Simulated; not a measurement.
**TaS2, pressure series**

Consider TaS2 in the CdI2 type structure (space group P-3m1, No. 164; layered, stacked along the Cartesian z axis).

```cif
data_S2Ta
_chemical_formula_sum 'Ta1 S2'
_space_group_name_H-M_alt 'P-3m1'
_space_group_IT_number 164
_space_group_name_Hall '-P 3 2"'
_cell_length_a 3.36719
_cell_length_b 3.36719
_cell_length_c 5.95486
_cell_angle_alpha 90.000
_cell_angle_beta 90.000
_cell_angle_gamma 120.000
loop_
_atom_site_label
_atom_site_type_symbol
_atom_site_symmetry_multiplicity
_atom_site_Wyckoff_symbol
_atom_site_fract_x
_atom_site_fract_y
_atom_site_fract_z
_atom_site_occupancy
Ta1 Ta 1 a 0.00000 0.00000 0.00000 1
S1 S 2 d 0.33333 0.66667 0.25504 1
```

Cell and atoms are relaxed at each pressure.

Calculations: r2SCAN+rVV10 (PAW, no SOC), earlier PAW set.

Notes on the quantities. enthalpy: H = E + PV relative to the base's energy.

```json
[
 {"variant": "base", "enthalpy": "–", "volume per atom": "19.49 Å³", "c/a ratio": "1.768"},
 {"variant": "pressure −1 GPa", "enthalpy": "-0.12 eV/atom", "volume per atom": "20.15 Å³", "c/a ratio": "1.808"},
 {"variant": "pressure 3 GPa", "enthalpy": "+0.35 eV/atom", "volume per atom": "18.35 Å³", "c/a ratio": "1.715"},
 {"variant": "pressure 7 GPa", "enthalpy": "+0.80 eV/atom", "volume per atom": "17.42 Å³", "c/a ratio": "1.685"},
 {"variant": "pressure 15 GPa", "enthalpy": "+1.64 eV/atom", "volume per atom": "16.18 Å³", "c/a ratio": "1.660"},
 {"variant": "pressure 30 GPa", "enthalpy": "+3.07 eV/atom", "volume per atom": "14.69 Å³", "c/a ratio": "1.647"},
 {"variant": "pressure 50 GPa", "enthalpy": "+4.82 eV/atom", "volume per atom": "13.40 Å³", "c/a ratio": "1.652"},
 {"variant": "pressure 75 GPa", "enthalpy": "+6.82 eV/atom", "volume per atom": "…", "c/a ratio": "…"},
 {"variant": "pressure 100 GPa", "enthalpy": "+8.68 eV/atom", "volume per atom": "11.51 Å³", "c/a ratio": "1.687"}
]
```

Problem. What belongs in the blanks?

Solution. 
- pressure 75 GPa, volume per atom: 12.31 Å³
- pressure 75 GPa, c/a ratio: 1.669

Load acts through the strain it causes; cell and atoms are relaxed under it. Stability against distortions was not tested. Competing high-pressure phases were not computed. The final runs are not spin-polarised. An odd electron count without spin: TaS2.
